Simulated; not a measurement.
**Point defects in TiAl3**

Take an 8-atom supercell of TiAl3 (space group I4/mmm, No. 139) at its relaxed geometry as the base.

```
TiAl3
1.0
   -3.82386     3.82386     0.00000
    1.91193     1.91193     4.27980
    1.91193     1.91193    -4.27980
Al Ti
6 2
Direct
  0.00000   0.50000   0.50000
  0.50000   0.00000   0.00000
  0.25000   0.50000   0.00000
  0.75000   0.00000   0.50000
  0.75000   0.50000   0.00000
  0.25000   0.00000   0.50000
  0.00000   0.00000   0.00000
  0.50000   0.50000   0.50000
```

One neutral defect a cell, atoms relaxed at fixed cell.

Computed with r2SCAN (PAW; 500 eV plane waves; scalar-relativistic without spin-orbit coupling), earlier PAW set.

| variant | pressure | largest displacement of a host atom from its site in the perfect cell |
|---|---|---|
| perfect supercell | 0.0 GPa | – |
| Ti vacancy | -1.0 GPa | 0.03 Å |
| Al interstitial (started 1.91 Å from the nearest host atom) | 25.9 GPa | 1.09 Å |
| Al interstitial (started 1.80 Å from the nearest host atom), symmetric start | 25.9 GPa | 1.10 Å |
| H interstitial (started 1.80 Å from the nearest host atom) | 1.6 GPa | 0.04 Å |
| Al vacancy | -2.1 GPa | 0.01 Å |

In so small a cell the defect repeats every few ångströms: this is an ordered compound, not a dilute defect. Defects with a symmetric start kept the site's symmetry and may sit on a saddle; the others started slightly shaken. The final runs are not spin-polarised.
